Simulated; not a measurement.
Start from GaN in the zinc blende structure (space group F-43m, No. 216; a = 4.549 Å). Axes: x, y, z lie along the cube axes.

All numbers come from PBE, scalar-relativistic without spin-orbit coupling, earlier PAW set.

Free-standing slabs (2 atom(s) a layer) normal to [110] with 15 Å of vacuum; in-plane cell held at bulk.

One change was made to it. Results:

The band gap falls by 0.33 eV to 1.21 eV; the gap character comes out as indirect, U → Γ; the shortest interatomic distance decreases by 0.107 Å (1.970 Å → 1.863 Å).

Task: What was done to the base?
(A) 3 layers
(B) 1 layer
(C) 6 layers
(D) 7 layers

Result: A, 3 layers. For comparison, the band gap in the other runs: 6 layers gives 1.46 eV; 7 layers gives 1.42 eV; 1 layer gives 1.55 eV.

Whether these cells are dynamically stable was not tested. This is not the structure that GaN has at room temperature and ambient pressure. k-point labels follow each cell's own Brillouin zone.
